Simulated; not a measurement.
## A computed series for CsSnBr3: carrier doping

Start from CsSnBr3 in the cubic perovskite structure (space group Pm-3m, No. 221; a = 5.829 Å).

Carriers are added at fixed cell with a uniform background; the Fermi–Dirac width is that of 300 K.

Level of theory: r2SCAN, PAW, cutoff 500 eV, no spin-orbit coupling.

Notes on the quantities. Fermi level from band edge: Fermi level relative to the doped band's edge (positive inside the band; to 0.05 eV).

| change | Fermi level from band edge | gap between the host's bands |
|---|---|---|
| undoped | – | 0.64 eV |
| electrons 2.0×10^21 cm⁻³ | +0.55 eV | 0.62 eV |
| electrons 3.0×10^21 cm⁻³ | +0.70 eV | 0.60 eV |
| electrons 5.0×10^21 cm⁻³ | +0.95 eV | 0.55 eV |
| electrons 7.0×10^21 cm⁻³ | +1.10 eV | 0.50 eV |
| holes 2.0×10^21 cm⁻³ | +1.50 eV | 0.65 eV |
| holes 3.0×10^21 cm⁻³ | +1.70 eV | 0.65 eV |
| holes 5.0×10^21 cm⁻³ | +2.10 eV | 0.66 eV |
| holes 7.0×10^21 cm⁻³ | +2.25 eV | 0.70 eV |

Charged cell with a jellium background: band edges are those of the host's band count, energies are not comparable with the neutral cell, and many-body gap narrowing is missing. Whether these cells are dynamically stable was not tested. Many cubic perovskites are stable only at high temperature; tilts and polar distortions were not tested.
